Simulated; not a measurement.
Here is the system:

```
NaNbO3
1.0
    5.47750     0.00000     0.00000
    0.00000     5.47750     0.00000
    0.00000     0.00000     3.95490
Na Nb O
2 2 6
Direct
  0.00000   0.50000   0.50000
  0.50000   0.00000   0.50000
  0.50000   0.50000   0.00000
  0.00000   0.00000   0.00000
  0.80192   0.69808   0.00000
  0.19808   0.30192   0.00000
  0.30192   0.80192   0.00000
  0.69808   0.19808   0.00000
  0.00000   0.00000   0.50000
  0.50000   0.50000   0.50000
```

Calculation: PBEsol, rigid bands (plane waves, PAW, scalar-relativistic). Cell: cell and atoms relaxed with PBEsol.

Q: Predict the hole conductivity mass (n e² τ/σ) at 300 K, by direction if it differs.

A: 2.7 (x), 2.7 (y), 1.12 (z) mₑ.

Q: What conductivity effective mass do dilute electrons have at 300 K?

A: 0.59 (x), 0.59 (y), 0.28 (z) mₑ.

Q: And the band gap?

A: 1.67 eV at this level; semilocal functionals usually fall short of the measured gap.

Rigid bands, one relaxation time for all states, no polarons. Spin-orbit coupling is left out; where it splits the top of the valence band it changes the hole mass and lowers the gap by about a third of the splitting.

Formula and space group known from diffraction (Crystallography Open Database), not checked to be the room-temperature form: NaNbO3 (P4/mbm).
